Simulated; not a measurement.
Take BAs in the zinc blende structure (space group F-43m, No. 216) as the base.

```
CELL_PARAMETERS angstrom
      0.00000     2.40463     2.40463
      2.40463     0.00000     2.40463
      2.40463     2.40463     0.00000
ATOMIC_POSITIONS crystal
  B  0.00000 0.00000 0.00000
  As 0.25000 0.25000 0.25000
```

Cartesian axes are those of the cell as printed.

Method: PBE, spin-orbit coupling left out.

Base values:

| Item | Value |
|---|---|
| Valence-band top at Γ | 0.00, 0.00, 0.00 eV |
| Band gap | 1.21 eV |
| Pressure | 0.00 GPa |

One thing is altered: uniaxial strain ε_zz = −1.00 %, all other strain components held at zero, atoms relaxed at fixed cell.

Q: Estimate the effect on the energy relative to the base, valence-band top at Γ, band gap and pressure.

A: The energy increases by 1.2 meV/atom; the valence-band top at Γ (three highest levels, from the VBM) changes from 0.00, 0.00, 0.00 eV to 0.00, -0.10, -0.10 eV; the band gap decreases by 0.16 eV to 1.05 eV; the pressure (mean of the normal stresses, compression positive) goes from zero to 1.35 GPa.

Whether these cells are dynamically stable was not tested.
